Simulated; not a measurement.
Fault energy of cubic GaN on sliding a {111} glide plane along <112>

Cell of 6 layers at fixed height, atoms free along the normal alone. Materials are held in the type named, stable or not.

Level of theory: PBE (plane waves to 420 eV, PAW). No spin–orbit coupling; PBE gaps are too small against experiment.

```csv
slide (a/6<112>),γ (mJ/m²)
0.2,779
0.4,1555
0.5,1654
0.6,1543
0.8,749
1.25,2619
```
